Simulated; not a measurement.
## Pressure series in BiOF

Consider BiOF (space group P4/nmm, No. 129).

```
CELL_PARAMETERS angstrom
      3.80057     0.00000     0.00000
      0.00000     3.80057     0.00000
      0.00000     0.00000     6.24066
ATOMIC_POSITIONS crystal
  Bi 0.00000 0.50000 0.79189
  Bi 0.50000 0.00000 0.20811
  O  0.00000 0.00000 0.00000
  O  0.50000 0.50000 0.00000
  F  0.50000 0.00000 0.64559
  F  0.00000 0.50000 0.35441
```

Cell and atoms are relaxed at each pressure.

Level of theory: PBE, PAW, 420 eV (spin-orbit coupling left out).

```
pressure (GPa)  volume per atom (Å³/atom)
--------------  -------------------------
-2                                 15.374
-1                                      ?
0                                  15.024
3                                  14.579
7                                  14.084
15                                 13.307
30                                 12.275
50                                 11.333
```

Task: Fit the third-order Birch–Murnaghan form P(V) = (3B₀/2)[(V₀/V)^(7/3) − (V₀/V)^(5/3)]·[1 + (3/4)(B₀′ − 4)((V₀/V)^(2/3) − 1)] (squares taken in P) to the rows shown and predict the withheld row.

Result: Least squares on the printed values gives V₀ = 15.025 Å³/atom, B₀ = 94.2 GPa, B₀′ = 4.4; this predicts 15.189 Å³/atom, and the run gives 15.191 Å³/atom, 0.002 higher.

Load acts through the strain it causes; cell and atoms are relaxed under it. Whether these cells are dynamically stable was not tested. No other phases were tried under pressure.
